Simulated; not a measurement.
Cost and result by functional for the adsorption energy of CO on monolayer 1H MoS2, one in a 3x3 cell, started at the site 'over Mo at depth 1.6 Å', in the program (plane waves, PAW). Single points on the PBE structure, on one kind of machine; costs are rough ratios of the slab run's core time (references not counted) to the cheapest single point. r2SCAN's cost holds its higher cutoff (500 against 420 eV). Differences are taken against HSE06 for comparison alone: no measured value is at hand, so the table doesn't rank accuracy. All ran on the same 2x2x1 k-mesh.

Host crystal: monolayer 1H MoS2, with a band gap (PBE, scalar-relativistic without spin-orbit coupling).

Slab: 29 atoms; k 2x2x1, smearing 0.01 eV, dipole-corrected; 1 atoms held, the rest relaxed; no symmetry held; no spin, no spin-orbit, no U, no dispersion correction. At the end no host atom lies within bonding distance. In PBE it is, or lies within 0.03 eV of, the lowest of the starts that converged. These notes are the PBE run's. Adsorption energies are against CO(g). A negative adsorption energy means that the adsorbate is more stable on the surface than in its reference.

```
functional                     relative cost  adsorption energy (eV)  less HSE06 (eV)
-----------------------------  -------------  ----------------------  ---------------
RPBE                                       1                   -0.01             0.00
r2SCAN                                     2                   -0.01             0.00
HSE06                                     40                   -0.01             0.00
PBE (the relaxed run's value)              –                   -0.01             0.00
```

The values span 0.01 eV, while the single points' costs differ by a factor of roughly 40. Differences are of unrounded values. The CO ends with no bond to the sheet, so this agreement says nothing on how the functionals compare for chemisorbed CO. Without a dispersion correction, the runs also miss most of the attraction that holds a physisorbed molecule.

The program is an electronic-structure code.
